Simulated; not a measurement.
Response to strain in InP

The parent structure is InP in the zinc blende structure (space group F-43m, No. 216; a = 5.9595 Å). Axes: x, y, z lie along the cube axes.

Strains are applied to the cell and any free atomic positions relax.

The values are results of plane-wave PAW DFT at the PBE level (unnamed code 420 eV), no spin-orbit coupling, not measurements.

| case | largest internal atomic displacement | band gap | shortest interatomic distance |
|---|---|---|---|
| base | – | 0.44 eV | 2.581 Å |
| tensor shear ε_xy = +1.43 % | 0.014 Å | 0.35 eV | 2.572 Å |
| tensor shear ε_xy = +2.00 % | 0.019 Å | 0.30 eV | 2.569 Å |
| tensor shear ε_xy = +0.86 % | – | ? | ? |
| tensor shear ε_xy = +1.71 % | 0.016 Å | 0.33 eV | 2.570 Å |
| tensor shear ε_xy = +1.14 % | 0.011 Å | 0.37 eV | 2.574 Å |

Q: Some entries are withheld; estimate them.

A: 
- tensor shear ε_xy = +0.86 %, band gap: 0.39 eV
- tensor shear ε_xy = +0.86 %, shortest interatomic distance: 2.575 Å

Stability against distortions was not tested.
